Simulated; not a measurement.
Consider interstitial Cu in corundum, charge state +1. The step: a concerted move, in which Cu travels most; the atom moves 2.96 Å along (0.32, 0.71, -0.01) of the unit cell; at the end the Cu atom holds a host Al site and a host atom stands off its site; the moving atom starts with neighbours 2 Al at 2.21; 6 O at 2.09 Å and ends with Al at 2.21, Al at 2.35; O at 1.94, O at 1.97, O at 2.06, O at 2.09, O at 2.28, O at 2.34 Å. DFT values are from the program (plane-wave PAW, 420 eV unless said) in a cell of 270 host sites, spin-restricted, static, with no finite-size correction. The charge state is imposed; whether it is stable for some Fermi level was not computed. Sites that were not tried may lie lower. For the PBE band: the saddle point's order was not checked.

```json
[
 {"Level": "PBE, the Γ point alone, band relaxed", "Forward barrier (eV)": "1.63", "Cost of the band or of the saddle's single point": "roughly 5 core-hours"},
 {"Level": "PBE, a 2×2×2 k-point mesh shifted by half a step along c, same geometries", "Forward barrier (eV)": "1.63", "Cost of the band or of the saddle's single point": "around 40 core-minutes (rough)"},
 {"Level": "r2SCAN at 500 eV, the Γ point alone, same geometries", "Forward barrier (eV)": "1.68", "Cost of the band or of the saddle's single point": "about 10 core-minutes (a rough figure)"},
 {"Level": "HSE06, Γ point alone, same geometries", "Forward barrier (eV)": "1.69", "Cost of the band or of the saddle's single point": "roughly 90 core-minutes"}
]
```

The program is a quantum-chemistry and plane-wave code.
